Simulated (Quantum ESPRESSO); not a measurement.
**Input and output of a self-consistent single point for LiNbO₃ (P1, 10 atoms in the cell) (Quantum ESPRESSO)**

Level of theory: LDA (PZ), GBRV 1.5 ultrasoft (LDA) pseudopotentials (plane waves; Quantum ESPRESSO).

This input was run:

```fortran
&control
   calculation = 'scf'
   prefix = 'run'
   outdir = './tmp'
   pseudo_dir = './'
   tprnfor = .true.
   tstress = .true.
/
&system
   ibrav = 0
   nat = 10
   ntyp = 3
   ecutwfc = 40
   ecutrho = 320
   occupations = 'smearing'
   smearing = 'cold'
   degauss = 0.0073499
/
&electrons
   conv_thr = 1.0d-9
/
ATOMIC_SPECIES
Li     6.9400  li_lda_v1.4.uspp.F.UPF
Nb    92.9064  nb_lda_v1.uspp.F.UPF
O     15.9990  o_lda_v1.2.uspp.F.UPF
ATOMIC_POSITIONS crystal
Li    0.29792200    0.29121600    0.27107200
Li    0.79077000    0.78735600    0.78962600
Nb    0.00746500    0.02886900    0.01720000
Nb    0.52054900    0.51515600    0.50824800
O     0.72837800    0.14250800    0.37125700
O     0.37147600    0.74709100    0.14130700
O     0.14959500    0.34031000    0.74876700
O     0.83976100    0.64745100    0.26432100
O     0.24841800    0.85947200    0.64030200
O     0.64624600    0.24115100    0.84848100
K_POINTS automatic
3 3 3  0 0 0
CELL_PARAMETERS bohr
   4.96449950     2.86625533     8.74055024
  -4.96449950     2.86625533     8.74055024
   0.00000000    -5.73251065     8.74055024
```

Output (repeated stretches shortened):

```
     G-vector sticks info
     --------------------
     sticks:   dense  smooth     PW     G-vecs:    dense   smooth      PW
     Sum        2325    1159    337                72145    25457    3991

     bravais-lattice index     =            0
     lattice parameter (alat)  =      10.4527  a.u.
     unit-cell volume          =     746.2432 (a.u.)^3
     number of atoms/cell      =           10
     number of atomic types    =            3
     number of electrons       =        68.00
     number of Kohn-Sham states=           41
     kinetic-energy cutoff     =      40.0000  Ry
     charge density cutoff     =     320.0000  Ry
     scf convergence threshold =      1.0E-09
     mixing beta               =       0.7000
     number of iterations used =            8  plain     mixing
     Exchange-correlation= SLA  PZ   NOGX NOGC
                           (   1   1   0   0   0   0   0)

     crystal axes: (cart. coord. in units of alat)
               a(1) = (   0.474949   0.274212   0.836200 )
               a(2) = (  -0.474949   0.274212   0.836200 )
               a(3) = (   0.000000  -0.548424   0.836200 )

     reciprocal axes: (cart. coord. in units 2 pi/alat)
               b(1) = (  1.052744  0.607802  0.398629 )
               b(2) = ( -1.052744  0.607802  0.398629 )
               b(3) = (  0.000000 -1.215604  0.398629 )

     ./li_lda_v1.4.uspp.F.UPF
     Pseudo is Ultrasoft, Zval =  3.0
     Using radial grid of  751 points,  5 beta functions with:
     Q(r) pseudized with 10 coefficients,  rinner =    1.150   1.150   1.150

     ./nb_lda_v1.uspp.F.UPF
     Pseudo is Ultrasoft + core correction, Zval = 13.0
     Using radial grid of  887 points,  6 beta functions with:
     Q(r) pseudized with  6 coefficients,  rinner =    1.000   1.000   1.000
                                                       1.000   1.000

     ./o_lda_v1.2.uspp.F.UPF
     Pseudo is Ultrasoft + core correction, Zval =  6.0
     Using radial grid of  737 points,  5 beta functions with:
     Q(r) pseudized with  8 coefficients,  rinner =    0.900   0.900   0.900
                                                       0.900   0.900

     atomic species   valence    mass     pseudopotential
     Li                3.00     6.94000     Li( 1.00)
     Nb               13.00    92.90640     Nb( 1.00)
     O                 6.00    15.99900     O ( 1.00)

     No symmetry found

   Cartesian axes

     site n.     atom                  positions (alat units)
         1        Li     tau(   1) = (   0.0031850   0.0128863   0.7193080  )
         2        Li     tau(   2) = (   0.0016215  -0.0003088   1.9799152  )
         3        Nb     tau(   3) = (  -0.0101658   0.0005303   0.0447652  )
         4        Nb     tau(   4) = (   0.0025614   0.0052673   1.2910541  )
         5        O      tau(   5) = (   0.2782584   0.0352011   1.0386805  )
         6        O      tau(   6) = (  -0.1783980   0.2292284   1.0535072  )
         7        O      tau(   7) = (  -0.0905799  -0.2763040   1.0357780  )
         8        O      tau(   8) = (   0.0913375   0.2628514   1.4646326  )
         9        O      tau(   9) = (  -0.2902195  -0.0473603   1.4618389  )
        10        O      tau(  10) = (   0.1923995  -0.2219924   1.4515419  )

     number of k points=    14  Marzari-Vanderbilt smearing, width (Ry)=  0.0073
                       cart. coord. in units 2pi/alat
        k(    1) = (   0.0000000   0.0000000   0.0000000), wk =   0.0740741
        k(    2) = (   0.0000000  -0.4052015   0.1328762), wk =   0.1481481
        k(    3) = (  -0.3509148  -0.2026007   0.2657523), wk =   0.1481481
   [... 11 lines left out ...]

     Dense  grid:    72145 G-vectors     FFT dimensions: (  60,  60,  60)

     Smooth grid:    25457 G-vectors     FFT dimensions: (  45,  45,  45)

     Initial potential from superposition of free atoms

     starting charge      67.0942, renormalised to      68.0000

     Self-consistent Calculation

     iteration #  1     ecut=    40.00 Ry     beta= 0.70
     Davidson diagonalization with overlap
     ethr =  1.00E-02,  avg # of iterations =  2.0

     total energy              =    -457.33322959 Ry
     estimated scf accuracy    <       4.23785842 Ry

     iteration #  2     ecut=    40.00 Ry     beta= 0.70
     Davidson diagonalization with overlap
     ethr =  6.23E-03,  avg # of iterations =  3.8

     total energy              =    -455.84681333 Ry
     estimated scf accuracy    <      18.28078318 Ry

     iteration #  3     ecut=    40.00 Ry     beta= 0.70
     Davidson diagonalization with overlap
     ethr =  6.23E-03,  avg # of iterations =  3.7

     total energy              =    -459.56112517 Ry
     estimated scf accuracy    <       0.42827672 Ry

   [... 10 blocks of this kind left out ...]

     iteration # 14     ecut=    40.00 Ry     beta= 0.70
     Davidson diagonalization with overlap
     ethr =  4.94E-11,  avg # of iterations =  2.0

     total energy              =    -459.52187722 Ry
     estimated scf accuracy    <       0.00000001 Ry

     iteration # 15     ecut=    40.00 Ry     beta= 0.70
     Davidson diagonalization with overlap
     ethr =  1.80E-11,  avg # of iterations =  2.0

     End of self-consistent calculation

          k = 0.0000 0.0000 0.0000 (  3221 PWs)   bands (ev):

   -47.5097 -47.1627 -35.5030 -35.4149 -24.0233 -23.7638 -23.7001 -23.6731
   -23.4837 -23.4060 -10.1338  -9.5247  -9.3634  -8.4816  -8.2684  -8.1831
     1.7656   1.9801   2.0930   2.1959   2.3489   3.0557   4.3783   4.4419
     4.6446   5.1578   5.3135   5.6166   5.7555   5.8200   5.9504   6.1690
     6.5534   6.6772   9.8232  10.0488  10.4124  11.8791  11.9397  12.1692
    13.0463

          k = 0.0000-0.4052 0.1329 (  3182 PWs)   bands (ev):

   -47.5095 -47.1627 -35.5030 -35.4149 -24.0113 -23.7521 -23.6943 -23.6743
   -23.5059 -23.4230  -9.7361  -9.2929  -9.1633  -8.8456  -8.6184  -8.4534
     1.9881   2.2479   2.6269   2.9530   3.0508   3.2669   3.4584   3.8232
     4.0633   4.6727   4.7932   5.1703   5.8041   5.8638   6.0287   6.2048
     6.3720   6.5517  10.2276  10.5052  10.7720  11.4718  11.8050  11.8657
    14.0607

   [... 12 blocks of this kind left out ...]

     the Fermi energy is     7.3272 ev

!    total energy              =    -459.52187722 Ry
     estimated scf accuracy    <          4.3E-10 Ry
     smearing contrib. (-TS)   =       0.00000000 Ry
     internal energy E=F+TS    =    -459.52187722 Ry

     The total energy is F=E-TS. E is the sum of the following terms:
     one-electron contribution =    -166.22525144 Ry
     hartree contribution      =     112.64064898 Ry
     xc contribution           =     -86.24442369 Ry
     ewald contribution        =    -319.69285107 Ry

     convergence has been achieved in  15 iterations

     Forces acting on atoms (cartesian axes, Ry/au):

     atom    1 type  1   force =     0.00257396   -0.00607350    0.00561511
     atom    2 type  1   force =    -0.00848294    0.00167452    0.00695444
     atom    3 type  2   force =     0.06118956   -0.03519930   -0.04520921
     atom    4 type  2   force =    -0.05611395   -0.02383360   -0.01997566
     atom    5 type  3   force =     0.01755112    0.01399167   -0.01544308
     atom    6 type  3   force =    -0.03117251   -0.00001306   -0.04088258
     atom    7 type  3   force =    -0.04757191    0.04093748    0.03001990
     atom    8 type  3   force =     0.04797040    0.08618821    0.04366887
     atom    9 type  3   force =    -0.01989942   -0.02870555   -0.00096196
     atom   10 type  3   force =     0.03395568   -0.04896689    0.03621419

     Total force =     0.193097     Total SCF correction =     0.000040

          total   stress  (Ry/bohr**3)                   (kbar)     P=      -29.94
  -0.00044261  -0.00002536  -0.00004044          -65.11       -3.73       -5.95
  -0.00002536   0.00006576   0.00029246           -3.73        9.67       43.02
  -0.00004044   0.00029246  -0.00023365           -5.95       43.02      -34.37

   JOB DONE.
```

The run converged in 15 iterations.

The starting cell was generated: these elements placed on a structure prototype, without a prior relaxation; it need not be a known phase or ordering of this composition. Its atoms were displaced at random from the sites of space group no. 161. Forces in this geometry exceed 1 eV/Å.

Cost on one core of a shared machine: roughly 50 s.
